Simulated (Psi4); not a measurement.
Psi4 1.11, MP2/def2-svp, freeze_core True: Cc1csc(-c2cccc(-c3cc4cc5sccc5cc4s3)c2)c1, 38 atoms. The geometry is a generated start, not checked to be a minimum at this level.

- task: energy
- method: mp2
- basis: def2-svp
- freeze_core: true
- scf_type: df (default)
- guess: auto, which took SAD (default)
- diis_max_vecs: 10 (default)
- scf_initial_accelerator: adiis (default)
- e_convergence: 1e-08 (default)
- d_convergence: 1e-08 (default)
- basis functions: 418

On 4 threads. Build: conda-forge: OpenMP (LLVM), MKL, Libint2. Single runs; times are not shown.

Values of memory tried: 8 GB, 4 GB, 2 GB, 1 GB, 0.5 GB, 0.3 GB.

### Question
How low can the memory setting go, and what changes on the way?

### Answer
It runs down to 0.3 GB, the lowest tried, with the same result. At 8 GB: SCF: fitted integrals in core. From 1 GB down: SCF: fitted integrals on disk.

```json
[
 {"memory": "8 GB", "path": "SCF: fitted integrals in core", "peak memory": "2.9 GiB"},
 {"memory": "4 GB", "path": "SCF: fitted integrals in core", "peak memory": "2.9 GiB"},
 {"memory": "2 GB", "path": "SCF: fitted integrals in core", "peak memory": "2.0 GiB"},
 {"memory": "1 GB", "path": "SCF: fitted integrals on disk", "peak memory": "1.1 GiB"},
 {"memory": "0.5 GB", "path": "SCF: fitted integrals on disk", "peak memory": "0.71 GiB"},
 {"memory": "0.3 GB", "path": "SCF: fitted integrals on disk", "peak memory": "0.57 GiB"}
]
```

Peak memory is the kernel's count for the largest process, libraries included and scratch files not. The peak passes the setting at 2 GB, 1 GB, 0.5 GB, 0.3 GB: it is no hard cap.
